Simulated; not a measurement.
Step 6 of the relaxation of Si on the Zr site + O vacancy in monoclinic ZrO2, charge +2: positions (Å) and forces (eV/Å). Level of theory: PBE, PAW (plane waves to 420 eV). 2×2×2 shifted k-points, no spin polarisation. The relaxation began from host sites, with small random moves.

```
95
Lattice="10.3787 0.0000 -0.0063 0.0000 10.4835 0.0000 -1.8006 0.0000 10.6059" Properties=species:S:1:pos:R:3:forces:R:3 pbc="T T T"
Si     0.8097     0.6861     0.7075    0.0103    0.1457    0.1223
Zr     0.8119     2.3433     3.7742    0.1635   -0.1152    0.0719
Zr     3.4940     2.8263     1.5669   -0.1482   -0.2310    0.1016
Zr     3.0401     5.0091     4.1929    0.0463   -0.0266   -0.0896
O     -0.4426     0.9172     4.5127    0.0078   -0.0211   -0.0170
O      0.1265     1.8008     1.7189   -0.1471   -0.0548    0.1009
O      1.4763     3.8622     5.1676   -0.0465   -0.0025   -0.0223
O      1.9395     3.9641     2.5190   -0.0566    0.0765    0.0396
O      2.2873     1.0959     2.9165    0.2144    0.3369    0.1239
O      2.3976     1.2256     0.3335    0.1275   -0.1337   -0.1018
O      4.2418     3.4885     3.4533    0.0677    0.0771    0.0345
O      4.7440     4.2867     0.8203    0.0850    0.0762   -0.0402
Zr     0.3118     0.2206     6.4367    0.0986   -0.0381   -0.0492
Zr    -0.0986     2.4624     9.0220    0.1804   -0.0149    0.0899
Zr     2.6198     2.8465     6.8525    0.0246   -0.0029    0.0090
Zr     2.1769     5.0042     9.5069   -0.0211   -0.0258    0.0794
O     -1.4915     1.0716     9.7635   -0.1126    0.0831   -0.0823
O     -0.8904     1.6864     7.1711   -0.0441    0.0401    0.0020
O      0.6189     3.8347    10.4760   -0.0594   -0.0299   -0.0204
O      1.0168     3.9518     7.8275   -0.0053   -0.0222    0.0006
O      1.4544     1.2734     8.1918   -0.0354    0.0209    0.0197
O      1.9062     1.3261     5.5258   -0.0294    0.0149    0.0863
O      3.3872     3.5417     8.7375    0.0353   -0.0207   -0.0251
O      3.8249     4.3280     6.0762    0.0137   -0.0056   -0.0102
Zr     1.2533     5.4619     1.1111    0.0618    0.0737    0.0586
Zr     0.7257     7.5397     3.8422   -0.0796   -0.0245   -0.0652
Zr     3.6202     8.0111     1.4335    0.0741    0.0044   -0.1215
Zr     3.1131    10.3538     4.3102   -0.1618   -0.0124   -0.1626
O     -0.4486     6.1171     4.5222   -0.0049   -0.0151    0.0072
O      0.0474     7.0034     1.8545    0.0730   -0.0666   -0.0203
O      1.4912     9.1124     5.0540    0.0574    0.0316   -0.0061
O      2.3346     6.5925     2.7705    0.0347    0.0316    0.0238
O      2.8668     6.4782     0.1340   -0.0387   -0.0288    0.0485
O      4.0101     8.7919     3.3172   -0.0122    0.0676    0.0563
O      4.8224     9.5160     0.7451    0.0063   -0.0213    0.0576
Zr     0.3403     5.4314     6.4442    0.0412    0.0428    0.0149
Zr    -0.0783     7.6208     9.0732    0.0232   -0.0447    0.0343
Zr     2.6173     8.0667     6.8255   -0.0770   -0.0293    0.0469
Zr     2.1548    10.1868     9.5030   -0.0466   -0.0739    0.0674
O     -1.3060     6.1608     9.8292   -0.0300    0.0051   -0.0371
O     -0.8766     6.9236     7.1526   -0.0148   -0.0017   -0.0056
O      0.6976     8.9925    10.4661    0.0696   -0.0637   -0.0539
O      1.0327     9.1910     7.7832    0.0439   -0.0077   -0.0507
O      1.4935     6.4979     8.0917   -0.0363    0.0410   -0.0197
O      1.9061     6.5398     5.4525    0.0231    0.0260    0.0051
O      3.3891     8.7580     8.7505    0.0227    0.0324   -0.0536
O      3.8473     9.5613     6.1566    0.0297    0.0166   -0.0282
Zr     6.4454     0.2538     1.1154   -0.0879   -0.0505   -0.0328
Zr     5.9990     2.3958     3.7651   -0.0618    0.0134   -0.0916
Zr     8.6843     2.8747     1.5064   -0.1067    0.0361   -0.0058
Zr     8.2237     4.9703     4.1657    0.0937    0.0117    0.0336
O      4.8040     0.9352     4.5735   -0.0061   -0.0175    0.0280
O      5.1564     1.6454     1.8993    0.0617   -0.0009    0.0233
O      6.6440     3.8949     5.1546    0.0034   -0.0048    0.0466
O      7.1017     3.9700     2.5199    0.0420   -0.0117   -0.0271
O      7.5715     1.2906     2.7588    0.0328    0.0304    0.0179
O      8.0077     1.3587     0.1123    0.0730    0.0025    0.0109
O      9.4662     3.4938     3.3985   -0.0562    0.0722   -0.0075
O      9.9052     4.3699     0.7880   -0.0393   -0.0740   -0.0178
Zr     5.5635     0.2229     6.4452    0.0340    0.0340   -0.0077
Zr     5.0700     2.3932     9.0668   -0.0669    0.0045    0.0493
Zr     7.7871     2.8556     6.8257   -0.0520    0.0240   -0.0419
Zr     7.3539     5.0360     9.4800    0.0053   -0.0023   -0.0116
O      3.8079     0.9554     9.8562    0.0522    0.0378   -0.0190
O      4.3133     1.6955     7.1811   -0.0131   -0.0324   -0.0144
O      5.7679     3.9115    10.4772    0.0217    0.0001   -0.0070
O      6.2070     3.9637     7.8137    0.0011   -0.0180    0.0043
O      6.6599     1.2593     8.0659    0.0116    0.0095   -0.0070
O      7.1455     1.3395     5.4239   -0.0017    0.0114    0.0093
O      8.5872     3.5963     8.6949   -0.0103    0.0218   -0.0425
O      9.0136     4.2932     6.0512    0.0003   -0.0036   -0.0076
Zr     6.4913     5.4586     1.0963   -0.1924   -0.1255   -0.0866
Zr     5.9856     7.6364     3.7573   -0.0205    0.0466    0.0091
Zr     8.7611     8.1317     1.5579   -0.0266    0.0713    0.0276
Zr     8.2274    10.2701     4.1877    0.0770   -0.0636   -0.0372
O      4.7452     6.1827     4.4814    0.0076    0.0251    0.0103
O      5.2712     6.9627     1.8268   -0.0267   -0.0089    0.0335
O      6.6216     9.1307     5.1527   -0.0172    0.0036    0.0131
O      7.1170     9.2123     2.5251    0.0017    0.0034    0.0188
O      7.5901     6.5444     2.7764    0.0223    0.0483   -0.0209
O      8.0453     6.6147     0.1353    0.0057   -0.0099   -0.0139
O      9.4960     8.7967     3.4205   -0.0314    0.0174    0.0345
O     10.2501     9.8037     0.8552   -0.0844   -0.1219   -0.1315
Zr     5.5349     5.4641     6.4091   -0.0674   -0.0026    0.0117
Zr     5.1021     7.6221     9.0729   -0.0267   -0.0208    0.0175
Zr     7.8025     8.0576     6.8316    0.0071    0.0371   -0.0102
Zr     7.3127    10.2497     9.4122   -0.0288   -0.2273    0.1100
O      3.8900     6.1410     9.8236    0.0198    0.0546    0.0091
O      4.3196     6.9318     7.1770    0.0074   -0.0109   -0.0008
O      5.9160     9.1577    10.5181    0.0033   -0.0124   -0.0427
O      6.2097     9.1837     7.8269    0.0255    0.0492    0.0122
O      6.6772     6.5194     8.0738    0.0109   -0.0049    0.0186
O      7.1077     6.5823     5.4043    0.0099   -0.0040   -0.0358
O      8.5830     8.7898     8.7508   -0.0056    0.0506   -0.0303
O      9.0025     9.5421     6.0718   -0.0263    0.0027   -0.0143
```

The cell's energy here lies 0.18 eV above the relaxed end, reached after 11 steps.
